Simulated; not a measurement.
hcp Be, cell Be96, at 300 K and a fixed volume of 7.90 Å³/atom (total pressure 1.9 GPa in the classical run, on this k-sampling). Level of theory: PBE (plane waves, PAW). k-points: one point, (1/4, 1/4, 1/4). The nuclei were sampled twice by Langevin dynamics: as classical particles (1.2 ps), and as quantum particles by path-integral MD with a ring of 6 beads (0.6 ps). The classical run's thermal shifts were scaled from its mean of 299 K to the target. k_BT = 25.9 meV.

With classical nuclei:

```
Quantity                                                     Result
-----------------------------------------------------  ------------
kinetic energy of the nuclei (meV/atom)                          39
potential energy above the static lattice (meV/atom)             38
pressure above the static lattice's (GPa)               1.84 ± 0.02
U_iso of Be (mean-square displacement along one axis)     0.0036 Å²
Be-Be bond: mean and spread (Å)                        2.240, 0.080
```

What do these quantities become with quantum nuclei?


```json
{
  "kinetic energy of the nuclei (meV/atom)": "57",
  "potential energy above the static lattice (meV/atom)": "56 ± 1",
  "pressure above the static lattice's (GPa)": "2.70 ± 0.02",
  "U_iso of Be (mean-square displacement along one axis)": "0.0049 Å²",
  "Be-Be bond: mean and spread (Å)": "2.241, 0.094"
}
```
